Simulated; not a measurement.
Start from FeCo in the CsCl type structure (space group Pm-3m, No. 221; a = 2.8450 Å; ferromagnetic). Axes: x, y, z lie along the cube axes.

The values are results of Kohn–Sham DFT with the PBE functional, run with PAW and 420 eV plane waves, no spin-orbit coupling, earlier PAW set, not measurements.

For the base:

* **Largest site moment**: 2.81 μB
* **Magnetic state**: ferromagnetic
* **Band gap**: zero

The change: a free-standing slab of 1 layer (2 atoms, 2 a layer) is cut normal to [110], with 15 Å of vacuum and the in-plane cell held at bulk; forces were under the threshold from the start, so the atoms kept their bulk positions.

Problem. What does the calculation give for the largest site moment after the change?

Solution. The largest site moment goes up by 0.22 μB (2.81 μB → 3.03 μB).

Problem. Estimate the effect on the magnetic state.

Solution. The magnetic state stays ferromagnetic.

Problem. What does the calculation give for the band gap after the change?

Solution. The band gap is still zero.

Other magnetic orders, which the real material may have, were not ruled out. No phonon test of stability was made.
